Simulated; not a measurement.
Electronic density of states of amorphous Si₂₀O₃₂C₆H₁₆, density 1.80 g/cm³, on a 2×2×2 Γ-centred mesh with a Gaussian width of 0.1 eV; energies count from the Fermi level, whose place inside the gap is arbitrary. Cell and mesh are small, so fine structure isn't converged. Level of theory: PBE, scalar-relativistic without spin-orbit coupling (plane waves to 420 eV, PAW). Sampling: a 2×2×2 Γ-centred mesh; Fermi-Dirac width 0.02 eV; no spin polarisation.

It comes from a melt-quench run on a machine-learned potential (CHGNet), relaxed afterwards by DFT. O atoms were pushed apart under 1.9 Å during the dynamics, to hinder bonds among them. The hot cell was widened where its pressure passed 15 GPa and brought back towards the set density. It is the lowest in DFT energy of 2 quenches. It is a model cell: composition and starting density were chosen by hand, and all elements were melted together. No dispersion term was used. Its density started from a set value of 1.80 and ended at 1.80 g/cm³. The simulated quench (nominally 420 K/ps over its main leg) is rapid and tends to freeze in more defects than a deposited or slowly cooled glass has. Values belong to this one cell and scatter from quench to quench. The volume was held where the preparation left it and the shape relaxed, at a PBE pressure of -0.9 GPa (tension). Stress components on the final sampling reach 1.0 GPa. On a 2×2×2 Γ-centred mesh force components of up to 0.20 eV/Å stay, since the relaxation ran on the zone centre alone.

| E - EF (eV) | states/(eV atom) |
|---|---|
| -12.00 | 0.10 |
| -11.90 | 0.15 |
| -11.80 | 0.12 |
| -11.70 | 0.15 |
| -11.60 | 0.16 |
| -11.50 | 0.13 |
| -11.40 | 0.15 |
| -11.30 | 0.20 |
| -11.20 | 0.16 |
| -11.10 | 0.10 |
| -11.00 | 0.11 |
| -10.90 | 0.17 |
| -10.80 | 0.18 |
| -10.70 | 0.16 |
| -10.60 | 0.19 |
| -10.50 | 0.25 |
| -10.40 | 0.26 |
| -10.30 | 0.19 |
| -10.20 | 0.16 |
| -10.10 | 0.26 |
| -10.00 | 0.25 |
| -9.90 | 0.23 |
| -9.80 | 0.23 |
| -9.70 | 0.24 |
| -9.60 | 0.23 |
| -9.50 | 0.20 |
| -9.40 | 0.24 |
| -9.30 | 0.25 |
| -9.20 | 0.20 |
| -9.10 | 0.25 |
| -9.00 | 0.31 |
| -8.90 | 0.35 |
| -8.80 | 0.40 |
| -8.70 | 0.44 |
| -8.60 | 0.38 |
| -8.50 | 0.29 |
| -8.40 | 0.22 |
| -8.30 | 0.26 |
| -8.20 | 0.30 |
| -8.10 | 0.35 |
| -8.00 | 0.34 |
| -7.90 | 0.26 |
| -7.80 | 0.23 |
| -7.70 | 0.20 |
| -7.60 | 0.16 |
| -7.50 | 0.17 |
| -7.40 | 0.27 |
| -7.30 | 0.39 |
| -7.20 | 0.37 |
| -7.10 | 0.34 |
| -7.00 | 0.37 |
| -6.90 | 0.40 |
| -6.80 | 0.43 |
| -6.70 | 0.44 |
| -6.60 | 0.41 |
| -6.50 | 0.40 |
| -6.40 | 0.43 |
| -6.30 | 0.49 |
| -6.20 | 0.52 |
| -6.10 | 0.60 |
| -6.00 | 0.58 |
| -5.90 | 0.60 |
| -5.80 | 0.66 |
| -5.70 | 0.69 |
| -5.60 | 0.67 |
| -5.50 | 0.57 |
| -5.40 | 0.47 |
| -5.30 | 0.50 |
| -5.20 | 0.56 |
| -5.10 | 0.65 |
| -5.00 | 0.63 |
| -4.90 | 0.60 |
| -4.80 | 0.52 |
| -4.70 | 0.55 |
| -4.60 | 0.55 |
| -4.50 | 0.50 |
| -4.40 | 0.56 |
| -4.30 | 0.48 |
| -4.20 | 0.34 |
| -4.10 | 0.31 |
| -4.00 | 0.17 |
| -3.90 | 0.23 |
| -3.80 | 0.31 |
| -3.70 | 0.36 |
| -3.60 | 0.32 |
| -3.50 | 0.15 |
| -3.40 | 0.18 |
| -3.30 | 0.20 |
| -3.20 | 0.09 |
| -3.10 | 0.01 |
| -3.00 | 0.00 |
| -2.90 | 0.02 |
| -2.80 | 0.12 |
| -2.70 | 0.25 |
| -2.60 | 0.18 |
| -2.50 | 0.09 |
| -2.40 | 0.11 |
| -2.30 | 0.17 |
| -2.20 | 0.10 |
| -2.10 | 0.03 |
| -2.00 | 0.00 |
| -1.90 | 0.04 |
| -1.80 | 0.14 |
| -1.70 | 0.08 |
| -1.60 | 0.01 |
| -1.50 | 0.00 |
| -1.40 | 0.00 |
| -1.30 | 0.00 |
| -1.20 | 0.00 |
| -1.10 | 0.05 |
| -1.00 | 0.13 |
| -0.90 | 0.08 |
| -0.80 | 0.01 |
| -0.70 | 0.00 |
| -0.60 | 0.05 |
| -0.50 | 0.14 |
| -0.40 | 0.09 |
| -0.30 | 0.12 |
| -0.20 | 0.11 |
| -0.10 | 0.02 |
| 0.00 | 0.00 |
| 0.10 | 0.01 |
| 0.20 | 0.05 |
| 0.30 | 0.06 |
| 0.40 | 0.03 |
| 0.50 | 0.06 |
| 0.60 | 0.08 |
| 0.70 | 0.11 |
| 0.80 | 0.11 |
| 0.90 | 0.03 |
| 1.00 | 0.03 |
| 1.10 | 0.10 |
| 1.20 | 0.12 |
| 1.30 | 0.13 |
| 1.40 | 0.14 |
| 1.50 | 0.08 |
| 1.60 | 0.09 |
| 1.70 | 0.17 |
| 1.80 | 0.12 |
| 1.90 | 0.07 |
| 2.00 | 0.11 |
| 2.10 | 0.17 |
| 2.20 | 0.16 |
| 2.30 | 0.13 |
| 2.40 | 0.16 |
| 2.50 | 0.26 |
| 2.60 | 0.23 |
| 2.70 | 0.19 |
| 2.80 | 0.14 |
| 2.90 | 0.14 |
| 3.00 | 0.16 |
| 3.10 | 0.13 |
| 3.20 | 0.15 |
| 3.30 | 0.19 |
| 3.40 | 0.21 |
| 3.50 | 0.22 |
| 3.60 | 0.24 |
| 3.70 | 0.28 |
| 3.80 | 0.29 |
| 3.90 | 0.31 |
| 4.00 | 0.34 |
| 4.10 | 0.31 |
| 4.20 | 0.34 |

The gap on this mesh is 0.47 eV; the broadening fills part of it in the curve. Its lower edge is a sparse, nearly flat level well above the main valence band, as defects give, so this is not the gap of a defect-free glass, which would be far wider.
